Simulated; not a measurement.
## Fermi-surface data of FeGe2 (I4/mcm)

Consider the following.

```
CELL_PARAMETERS angstrom
     -2.90609     2.90609     2.43645
      2.90609    -2.90609     2.43645
      2.90609     2.90609    -2.43645
ATOMIC_POSITIONS crystal
  Fe 0.75000 0.75000 0.00000
  Fe 0.25000 0.25000 0.00000
  Ge 0.15678 0.65678 0.81356
  Ge 0.84322 0.34322 0.18644
  Ge 0.65678 0.84322 0.50000
  Ge 0.34322 0.15678 0.50000
```
The run started spin-polarised and ended ferromagnetic.

Calculation: PBEsol, rigid bands (plane waves, PAW, scalar-relativistic). How the cell was made: cell and atoms relaxed with PBEsol.

```yaml
density of states at the Fermi level: 2.74 states/(eV·cell), both spins
bare Sommerfeld coefficient: 1.08 mJ/(mol of atoms·K²)
drude_plasma_energy: 5.2 (x), 5.2 (y), 3.8 (z) eV
root-mean-square Fermi velocity: 5.2e5 m/s
resistivity times τ: 17.9 (x), 17.9 (y), 33 (z) ×10⁻²² Ω·m·s
spin_polarisation_of_the_density_of_states: -0.22
spin polarisation of the conductivity (equal τ): 0.18
```

A metal at this level (no band gap); rigid bands, thermally averaged at 300 K, both spins. Ferromagnetic order is imposed, with its 0 K moment. Real FeGe2 orders antiferromagnetically at low temperature, so these values, the spin polarisations above all, belong to a hypothetical ferromagnetic state. Spin-orbit coupling is left out. τ is one relaxation time for all states.

Computed structure with no diffraction record at hand here (it may be known, metastable or hypothetical): FeGe2 (I4/mcm).
